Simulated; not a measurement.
## Effect of biaxial strain −1.50 %, plane normal [001], relaxed out of plane on KI

The reference is KI in the rock salt structure (space group Fm-3m, No. 225; a = 7.182 Å). Axes: x, y, z lie along the cube axes.

It is then changed as follows: compressive biaxial strain of 1.50 % in the plane normal to [001], as in epitaxy on a mismatched substrate; the out-of-plane cell vector and the atoms relax.

The values are results of PBE, PAW, 420 eV (no spin-orbit coupling), not measurements. k-mesh 8×8×8 (Γ-centred); smearing 0.05 eV (Fermi–Dirac).

```tsv
quantity	base	changed	shift
volume per atom	46.32 Å³	45.15 Å³	-1.162 Å³
space group	Fm-3m (No. 225)	I4/mmm (No. 139)	–
energy relative to the base (free energy F)	0 meV/atom	+1.9 meV/atom	+1.9 meV/atom
band gap	3.86 eV	3.91 eV	+0.055 eV
gap character	direct at Γ	direct at Γ	–
electron mass	0.34 mₑ (at Γ)	0.33 mₑ (at Γ)	–
valley order (the lowest conduction-band minima on the path, energy above the VBM, named in the base's zone)	Γ 3.86 eV; X along ⟨100⟩ 5.02 eV	Γ 3.91 eV; X along [100] 4.97 eV; X along [001] 4.99 eV	–
out-of-plane strain	–	+0.48 %	–
ratio −ε⊥/ε∥	–	0.32	–
```

With I present, leaving out spin-orbit coupling can change the band edges. Masses are band curvatures over ±0.01 Å⁻¹ around the edge. No phonon test of stability was made. Labels are those of the standard path for the cell's own space group.
